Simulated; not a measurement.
Data:

```
CELL_PARAMETERS angstrom
      4.05062     0.00000     0.00000
      0.00000     5.72844     0.00000
      0.00000     0.00000    23.10123
ATOMIC_POSITIONS crystal
  As 0.75000 0.51059 0.31518
  Al 0.25000 0.30699 0.34609
  As 0.25000 0.97574 0.41253
  Al 0.75000 0.72401 0.40889
  As 0.75000 0.48540 0.50000
  Al 0.25000 0.22994 0.50000
  As 0.25000 0.97574 0.58747
  Al 0.75000 0.72401 0.59111
  As 0.75000 0.51059 0.68482
  Al 0.25000 0.30699 0.65391
```

No spin polarisation.

The values are results of PBE (PAW, without spin-orbit coupling), not measurements. k-mesh 8×6×1 (Γ-centred); smearing 0.05 eV (Fermi–Dirac). The cell is a slab with vacuum along z.

**Question.** What gap character does the calculation give?

**Answer.** Indirect, Γ → X.

**Question.** Estimate the band gap.

**Answer.** 0.82 eV.

No phonon test of stability was made. The cell was made from AlAs in the zinc blende structure (space group F-43m, No. 216) by this change: a free-standing slab of 5 layers (10 atoms, 2 a layer) is cut normal to [110], with 15 Å of vacuum and the in-plane cell held at bulk.
